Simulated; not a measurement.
**LiH, thickness series**

Take LiH in the rock salt structure (space group Fm-3m, No. 225; a = 4.007 Å) as the base. Axes: x, y, z lie along the cube axes.

Free-standing slabs (2 atom(s) a layer) normal to the z axis with 15 Å of vacuum; in-plane cell held at bulk.

Method: Kohn–Sham DFT with the PBE functional, run with PAW and 420 eV plane waves, no spin-orbit coupling.

Notes on the quantities. excess energy per area of both faces: slab less bulk energy over the cell's area: twice a surface energy; layer's space group: with vacuum.

```json
[
 {"case": "base", "excess energy per area of both faces": "–", "band gap": "2.98 eV", "smallest direct gap": "2.98 eV", "layer's space group": "–", "thickness between the outermost nuclei": "–"},
 {"case": "1 layer", "excess energy per area of both faces": "–", "band gap": "1.53 eV", "smallest direct gap": "4.78 eV", "layer's space group": "P4/mmm (No. 123)", "thickness between the outermost nuclei": "–"},
 {"case": "2 layers", "excess energy per area of both faces": "0.65 J/m²", "band gap": "2.28 eV", "smallest direct gap": "3.75 eV", "layer's space group": "P4/nmm (No. 129)", "thickness between the outermost nuclei": "2.01 Å"},
 {"case": "3 layers", "excess energy per area of both faces": "0.65 J/m²", "band gap": "2.25 eV", "smallest direct gap": "3.13 eV", "layer's space group": "P4/mmm (No. 123)", "thickness between the outermost nuclei": "4.01 Å"},
 {"case": "4 layers", "excess energy per area of both faces": "0.64 J/m²", "band gap": "2.35 eV", "smallest direct gap": "2.95 eV", "layer's space group": "P4/nmm (No. 129)", "thickness between the outermost nuclei": "6.00 Å"},
 {"case": "5 layers", "excess energy per area of both faces": "0.64 J/m²", "band gap": "2.36 eV", "smallest direct gap": "2.81 eV", "layer's space group": "P4/mmm (No. 123)", "thickness between the outermost nuclei": "8.01 Å"},
 {"case": "6 layers", "excess energy per area of both faces": "0.64 J/m²", "band gap": "[?]", "smallest direct gap": "[?]", "layer's space group": "P4/nmm (No. 129)", "thickness between the outermost nuclei": "10.01 Å"},
 {"case": "7 layers", "excess energy per area of both faces": "0.64 J/m²", "band gap": "2.39 eV", "smallest direct gap": "2.68 eV", "layer's space group": "P4/mmm (No. 123)", "thickness between the outermost nuclei": "12.02 Å"}
]
```

Question: Complete the table.

Answer: 
- 6 layers, band gap: 2.38 eV
- 6 layers, smallest direct gap: 2.73 eV

Slab and bulk use different k-meshes, which limits the precision of the excess energy. Whether these cells are dynamically stable was not tested.
